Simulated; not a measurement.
CdTe in the zinc blende type, held in plane at the (001) lattices named and relaxed along the normal at PBE; tensile side. Left out are strains over 5 %, unequal in-plane strains and gaps under 0.1 eV.

Values marked by level come from PBE (plane waves to 420 eV, PAW); HSE06 (plane waves to 420 eV, PAW). Geometries and values that name no level are of the first. Scalar-relativistic, without spin–orbit coupling; with elements this heavy it can move edges by tenths of an eV. HSE06 ran on meshes of its own (4×4×3); its edges and gaps are taken over the mesh and over extra points off it, mostly where PBE has its edges.

```json
[
 {"in-plane lattice of": "InSb", "in-plane strain (%)": "0.3700", "HSE06 gap (eV)": "1.40"},
 {"in-plane lattice of": "CdTe +1 %", "in-plane strain (%)": "1.010", "HSE06 gap (eV)": "1.35"},
 {"in-plane lattice of": "MgTe +3 %", "in-plane strain (%)": "1.330", "HSE06 gap (eV)": "withheld"},
 {"in-plane lattice of": "InSb +1 %", "in-plane strain (%)": "1.370", "HSE06 gap (eV)": "1.32"},
 {"in-plane lattice of": "CdTe +2 %", "in-plane strain (%)": "2.010", "HSE06 gap (eV)": "1.28"},
 {"in-plane lattice of": "InSb +2 %", "in-plane strain (%)": "2.370", "HSE06 gap (eV)": "1.25"},
 {"in-plane lattice of": "CdTe +3 %", "in-plane strain (%)": "3.010", "HSE06 gap (eV)": "1.21"}
]
```

Fit y = a + b x to the rows shown by least squares, with x the second column and y the third, and predict the withheld row.

The fit gives a = 1.423 and b = -0.0719, with a root-mean-square miss of 0.003 on the rows shown. At x = 1.330 it predicts 1.33; the run gives 1.33, a miss of 0.00.
